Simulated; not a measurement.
A computed series for HfN: response to strain

Take HfN in the rock salt structure (space group Fm-3m, No. 225; relaxed with 0.1 eV smearing) as the base.

```
HfN
1.0
    0.00000     2.27408     2.27408
    2.27408     0.00000     2.27408
    2.27408     2.27408     0.00000
Hf N
1 1
Direct
  0.00000   0.00000   0.00000
  0.50000   0.50000   0.50000
```

Cartesian axes are those of the cell as printed.

Strains are applied to the cell and any free atomic positions relax; under biaxial strain the out-of-plane vector relaxes too.

The values are results of Kohn–Sham DFT with the PBE functional, run with PAW and 420 eV plane waves, spin-orbit coupling left out, not measurements.

Candidates:
(a) biaxial strain +2.00 %, plane normal [001], relaxed out of plane
(b) biaxial strain −1.00 %, plane normal [001], relaxed out of plane
(c) biaxial strain −2.00 %, plane normal [001], relaxed out of plane
(d) biaxial strain +1.00 %, plane normal [001], relaxed out of plane
(e) biaxial strain +1.50 %, plane normal [001], relaxed out of plane

Notes on the quantities. in-plane stress: mean in-plane stress (compression positive).

Problem. Order them by in-plane stress, lowest first.

Solution. (a) biaxial strain +2.00 %, plane normal [001], relaxed out of plane (-11.2 GPa), (e) biaxial strain +1.50 %, plane normal [001], relaxed out of plane (-8.7 GPa), (d) biaxial strain +1.00 %, plane normal [001], relaxed out of plane (-6.0 GPa), (b) biaxial strain −1.00 %, plane normal [001], relaxed out of plane (+6.8 GPa), (c) biaxial strain −2.00 %, plane normal [001], relaxed out of plane (+14.5 GPa)

No phonon test of stability was made. The final runs are not spin-polarised. An odd electron count without spin: HfN.
